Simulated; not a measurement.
The (100) surface of germanium, 1 pair of surface atoms bonded, F on every dangling bond (bottom of the slab: built like the top, H on every dangling bond, free)

All values below come from HSE06, at the PBE geometry (plane waves to 420 eV, PAW).

Slab: 24 atoms, 16.2 Å thick at the start with caps and adatoms; k 2x4x1, smearing 0.025 eV, dipole-corrected; single point; on the structure that PBE left under its start's symmetry; no spin, no spin-orbit, no U. It is one candidate, not shown to be the stable structure of the face.

```yaml
gap_of_the_slab_on_its_k_mesh: 1.21 eV
highest_filled_level_below_the_top_vacuum_level: 7.52 eV
cost: about 120 core-minutes (a rough figure)
```
